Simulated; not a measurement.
GaAs under load (space group R3m), r2SCAN with spin-orbit coupling, rigid bands. Condition of this run: uniaxial stress along [111] of -1 GPa (compression positive) (the target of the relaxation). Band gap 0.81 eV, N_c = 3.15e17 cm⁻³ and N_v = 6.73e18 cm⁻³ at 300 K, conductivity masses of 0.0562 mₑ (electrons) and 0.381 mₑ (holes). Take k_BT = 0.02585 eV.

Problem. What thermal injection velocity √(2k_BT/πm) limits a ballistic channel?

Solution. 2.27e7 cm/s for electrons and 8.72e6 cm/s for holes, a ratio of √(m_h/m_e) = 2.60, for dilute carriers.

Problem. Find the intrinsic carrier density and the intrinsic Fermi level.

Solution. n_i = √(N_c N_v) exp(−E_g/2k_BT) = 1.46e18 × exp(−15.67) = 2.3e11 cm⁻³. The level lies (k_BT/2) ln(N_v/N_c) = 40 meV from mid-gap (positive towards the conduction band). Each 0.1 eV added to the gap lowers n_i by a factor of 6.9.

Problem. A film of it is 5 nm thick. Estimate the confinement energies in an infinite well.

Solution. ħ²π²/(2m t²) = 0.376 eV·nm²/(m/mₑ × t²) gives 268 meV for electrons and 39.5 meV for holes, so the gap would widen to about 1.12 eV. Finite barriers and nonparabolic bands lower this, and with several valleys or bands the heaviest mass along the normal sets the lowest level, not this average.

Rigid bands with the computed gap; masses take one relaxation time for all states.
